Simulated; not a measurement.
Pyrite PtAs2, treated with r²SCAN+rVV10 (plane waves, PAW).

Settings: plane-wave cutoff 560 eV, 6×6×6 k mesh, Fermi–Dirac smearing 0.01 eV, scalar-relativistic PAW data made under PBE.

Shape and atoms are relaxed at each volume.

Pressure at four volumes; x = ln(V/17.910 Å³). One pressure is withheld.

| V (Å³/atom) | x | P (GPa) |
|---|---|---|
| 17.194 | -0.0408 | ? |
| 17.552 | -0.0202 | 3.37 |
| 17.910 | 0.0000 | 0.00 |
| 18.627 | 0.0393 | -5.62 |

Task: Pass a parabola P(x) through the three rows shown, estimate the bulk modulus and its pressure derivative near zero pressure, and predict the withheld pressure.

Result: Slopes between the rows: (0.00 − (3.37))/(0.0000 − (-0.0202)) = -166.83 and (-5.62 − (0.00))/(0.0393 − (0.0000)) = -143.00 GPa. Their difference over the span 0.0595 is c = 23.83/0.0595 = 400.5 GPa, so P(x) = 3.37 + (-166.83)(x − (-0.0202)) + 400.5 (x − (-0.0202))(x − (0.0000)). At the middle row B = −dP/dx = −[-166.83 + 400.5 × 0.0202] = 158.7 GPa, and B′ = dB/dP = 2c/B = 5.0. At x = -0.0408 the parabola gives 7.14 GPa; the run gives 7.16 GPa. The Birch–Murnaghan fit to the energies at all volumes has B0 = 158 GPa and B′ = 5.0.

Note: the bulk modulus comes from volumes at which shape and atoms were relaxed.

Spin–orbit coupling is not included.
